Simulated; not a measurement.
BaAg2GeS4, response to strain

The parent structure is BaAg$_{2}$GeS$_{4}$ (space group I-42m, No. 121).

```xyz
8
Lattice="-3.3632 3.3632 4.0252 3.3632 -3.3632 4.0252 3.3632 3.3632 -4.0252" Properties=species:S:1:pos:R:3 pbc="T T T"
Ge     0.0000     0.0000     4.0252
Ag     0.0000     3.3632     2.0126
Ag     3.3632     0.0000     2.0126
S      1.2898     1.2898     2.7532
S      1.2898    -1.2898     5.2972
S      2.0734     2.0734    -1.2720
S     -1.2898     1.2898     5.2972
Ba     0.0000     0.0000     0.0000
```

Strains are applied to the cell and any free atomic positions relax.

The values are results of PBEsol (plane waves to 420 eV, PAW, scalar-relativistic without spin-orbit coupling), not measurements.

Notes on the quantities. pressure: mean of the normal stresses, compression positive.

```
isotropic strain (%)  pressure (GPa)
--------------------  --------------
0                                0.0
0.75                            -1.3
1.5                                ?
2.25                            -3.3
3                               -4.2
```

**Question.** Fit P = P₀ − Bδ + Cδ² with δ = (1 + ε)³ − 1 to the rows shown and predict the withheld row.

**Answer.** Least squares on the printed values gives P₀ = 0.0 GPa, B = 57.6 GPa (at held cell shape), C = 138 GPa (largest residual 0.0 GPa); this predicts -2.4 GPa, and the run gives -2.4 GPa, in agreement.

Stability against distortions was not tested.

The program is a first-principles code.
